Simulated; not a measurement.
**Al2Cu, alloy series**

The reference is Al2Cu (space group I4/mcm, No. 140; a = 6.006 Å, c = 4.790 Å).

The other end (x = 1) is Al2Pt (space group I4/mcm, No. 140; a hypothetical phase, not in the database extracts checked): 16.05 Å³/atom, gap zero; this end may not be an ambient phase.

Pt replaces a fraction x of Cu; each row is one arrangement (x, atoms in the cell, starting space group or random), fully relaxed.

Computed with r2SCAN, no SOC.

Notes on the quantities. mixing energy: to 0.01 eV only: unlike meshes or grids; against an end that may be hypothetical.

```csv
case,shortest interatomic distance,mixing energy
base,239.5 pm,–
"x(Pt) = 0.25, 12 atoms, P422",244.0 pm,-0.01 eV/atom
"x(Pt) = 0.5, 12 atoms, P4/mcc",255.4 pm,+0.03 eV/atom
"x(Pt) = 0.75, 12 atoms, P422",258.2 pm,0.00 eV/atom
"x(Pt) = 0.75, 12 atoms, C2",244.1 pm,-0.01 eV/atom
"x(Pt) = 0.75, 12 atoms, C222",[?],0.00 eV/atom
```

Task: Some entries are withheld; estimate them.

Result: 
- x(Pt) = 0.75, 12 atoms, C222, shortest interatomic distance: 258.5 pm

These are small ordered cells, not random alloys; other orderings at the same x differ. Stability against distortions was not tested. The final runs are not spin-polarised.
